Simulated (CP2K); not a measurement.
```
KMnF3
1.0
    4.18268     0.00000     0.00000
    0.00000     4.18268     0.00000
    0.00000     0.00000     4.18268
K Mn F
1 1 3
Direct
  0.50000   0.50000   0.50000
  0.00000   0.00000   0.00000
  0.50000   0.00000   0.00000
  0.00000   0.50000   0.00000
  0.00000   0.00000   0.50000
```
Moments meant for the start (each program seeds them in its own way; μB, in the order of the atoms K Mn F F F): 0.0 4.0 0.0 0.0 0.0.

Method: PBEsol, GPW, DZVP-MOLOPT-SR-GTH basis, GTH-PBE potentials (GTH_POTENTIALS) (CP2K 2026.2).

The set-up and first iterations of a CP2K log for KMnF3 (Pm-3m, 5 atoms in the cell):

```
 GLOBAL| Method name                                                        CP2K
 GLOBAL| Project name                                                       calc
 GLOBAL| Run type                                                   ENERGY_FORCE

 *** WARNING in qs_environment.F:2234 :: Kpoints: Different number of MOs   ***
 *** requested. The number of beta MOs will be set to the number alpha MOs. ***

 TOTAL NUMBERS AND MAXIMUM NUMBERS

  Total number of            - Atomic kinds:                                   3
                             - Atoms:                                          5
                             - Shell sets:                                     5
                             - Shells:                                        29
                             - Primitive Cartesian functions:                 27
                             - Cartesian basis functions:                     88
   [... lines left out ...]
                        level_shift [a.u.]:                             0.000000
                        added MOs                                         9    9
                        Mixing method:                            BROYDEN_MIXING
                                                charge density mixing in g-space
                        Smear method:                                FERMI_DIRAC
                        Electronic temperature [K]:                        232.1
                        Electronic temperature [a.u.]:                  7.35E-04
                        Accuracy threshold:                             1.00E-10
                        No outer SCF

 Extrapolation method: initial_guess

 Spin 1

 Number of electrons:                                                         25
 Number of occupied orbitals:                                                 25
 Number of molecular orbitals:                                                34

 Spin 2

 Number of electrons:                                                         20
 Number of occupied orbitals:                                                 20
 Number of molecular orbitals:                                                34

 Number of orbital functions:                                                 79
 Number of independent orbital functions:                                     79
 SCF WAVEFUNCTION OPTIMIZATION

  Step     Update method      Time    Convergence         Total energy    Change
     1 NoMix/Diag. 0.30E+00      -     1.01209411      -204.8755807958 -2.05E+02
     2 Broy./Diag. 0.30E+00      -     0.02055413      -201.0024572759  3.87E+00
     3 Broy./Diag. 0.30E+00      -     0.02285847      -203.5054282365 -2.50E+00
     4 Broy./Diag. 0.30E+00      -     0.01235571      -204.8274242822 -1.32E+00
     5 Broy./Diag. 0.30E+00      -     0.01154434      -204.8108029180  1.66E-02
     6 Broy./Diag. 0.30E+00      -     0.01207225      -204.9855465597 -1.75E-01
```

Problem. How does the run end?

Solution. The run converged in 49 iterations. Convergence of the loop says nothing yet on basis, mesh or lower states. Warnings to mind: WARNING in qs_environment.F:2234 :: Kpoints: Different number of MOs  requested. The number of beta MOs will be set to the number alpha MOs. It ends on: free energy E − TS -5575.4777 eV; top of the valence band (on the code's own zero) 5.98 eV; gap on the k-point mesh 1.09 eV; pressure 0.21 GPa; largest force (vector length) 0.006 eV/Å; size of the cell's spin moment 5.00 μB; site moments (μB, in the program's spheres or projections) K -0.01, Mn 4.94, F 0.02, F 0.02, F 0.02. The log goes on:

```
   [... 39 lines left out ...]
    46 Broy./Diag. 0.30E+00      -     0.00000333      -204.8950254134 -1.78E-07
    47 Broy./Diag. 0.30E+00      -     0.00000143      -204.8950256321 -2.19E-07
    48 Broy./Diag. 0.30E+00      -     0.00000540      -204.8950254490  1.83E-07
    49 Broy./Diag. 0.30E+00      -     0.00000057      -204.8950254394  9.56E-09
  *** SCF run converged in    49 steps ***

  Overlap energy of the core charge distribution:               0.00000000000000
  Self energy of the core charge distribution:               -423.95554322492239
  Core Hamiltonian energy:                                    116.19776765111266
  Hartree energy:                                             132.59444253709589
  Exchange-correlation energy:                                -29.73169240272417
  Electronic entropic energy:                                  -0.00000000000015
  Fermi energy:                                                 0.23724360598593

  Total energy:                                              -204.89502543943817
  Total energy (extrapolated to T->0):                       -204.89502543943809

  Integrated spin density:                                          4.9999999995
  Integrated absolute spin density:                                 5.0087849249

   [... lines left out ...]
 FORCES| Total atomic force                                       1.45738179E-04

 STRESS| Analytical stress tensor [bar]
 STRESS|                        x                   y                   z
 STRESS|      x        2.09223986498E+03   1.01985860012E-03   1.01916072485E-03
 STRESS|      y        1.01985860012E-03   2.09223994030E+03   1.01897770519E-03
 STRESS|      z        1.01916072485E-03   1.01897770519E-03   2.09222840501E+03
 STRESS| 1/3 Trace                                             2.09223607009E+03
```

For comparison: a first run (DFT LDA (Pade form), GPW, DZVP-MOLOPT-SR-GTH basis, GTH-PADE potentials (GTH_POTENTIALS)) was changed to give this one (XC_FUNCTIONAL: PADE → PBE:PBESOL; K/POTENTIAL: GTH-PADE-q9 → GTH-PBE-q9; Mn/POTENTIAL: GTH-PADE-q15 → GTH-PBE-q15; F/POTENTIAL: GTH-PADE-q7 → GTH-PBE-q7), and from it to this one the pressure goes from -4.16 to 0.21 GPa, the largest force goes from 0.000 to 0.006 eV/Å (numerical noise, since every atom sits on a centre of inversion and symmetry makes its true force zero), the gap on the mesh goes from 1.010 to 1.094 eV and the size of the net moment stays at 1.00 μB/atom.

The starting cell comes from a database of computed structures (which also holds hypothetical and non-ambient phases and stackings), without a prior relaxation at this level. With one magnetic atom in the cell only a parallel order is possible. Values carry the incompleteness of an atom-centred basis. The potentials were made for another functional than the one used.

The run was DFT PBEsol, GPW, DZVP-MOLOPT-SR-GTH basis, GTH-PBE potentials (GTH_POTENTIALS). Main settings of its input:

| key | value |
|---|---|
| UKS | T |
| CUTOFF | 600 Ry |
| REL_CUTOFF | 50 Ry |
| SMEAR/METHOD | FERMI_DIRAC |
| ELECTRONIC_TEMPERATURE | 232.09 K |
| KPOINTS/SCHEME | MONKHORST-PACK 4 4 4 |
| GAMMA_CENTERED | T |
| XC_FUNCTIONAL | PBE:PBESOL |
| K/BASIS_SET | DZVP-MOLOPT-SR-GTH-q9 |
| K/POTENTIAL | GTH-PBE-q9 |
| Mn/BASIS_SET | DZVP-MOLOPT-SR-GTH-q15 |
| Mn/POTENTIAL | GTH-PBE-q15 |
